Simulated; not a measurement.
**OH on the 1x1 (101) surface of anatase TiO2 (cut with top plane O), one in a 1x1 cell, started at the site 'top O #2'**

Host crystal: anatase TiO2, with a band gap (PBE, scalar-relativistic without spin-orbit coupling).

These are PBE (plane waves to 420 eV, PAW) values and carry that method's errors.

Model: 20-atom slab, 9.4 Å thick at the start under the adsorbate (thin: gaps and levels are the slab's own), 6x4x1 mesh, Fermi-Dirac 0.01 eV, dipole correction, 7 atoms held, the rest relaxed; no symmetry held; spin-polarised, ending with about 1.0 μB a cell; orders that need a larger cell were not tried, no spin-orbit, no U, no dispersion correction. At the end it is bonded to Ti. In PBE it is, or lies within 0.03 eV of, the lowest of the starts that converged.

```yaml
adsorption energy against H2O(g) − ½ H2(g): 2.32 eV
gap_of_the_slab_on_its_k_mesh: 0.58 eV
highest_filled_level_below_the_top_vacuum_level: 6.75 eV
change_of_the_step_from_the_bottom_to_the_top_vacuum_level_against_the_clean_slab: -0.70 eV
energy_released_by_relaxation: 4.33 eV
height of the binding atom over the mean of the host atoms within 0.3 Å of the top one: 1.103 Å
magnetic_moment_of_the_cell: 1.00 μB
nearest_host_atoms_of_the_binding_atom: Ti at 2.10 Å, O at 2.23 Å, O at 2.71 Å
largest_move_of_a_host_atom: 0.17 Å
note: in the relaxation the adsorbate left its starting site by 1.3 Å
cost: about 30 core-minutes (a rough figure)
```

A negative adsorption energy means that the adsorbate is more stable on the surface than in its reference.
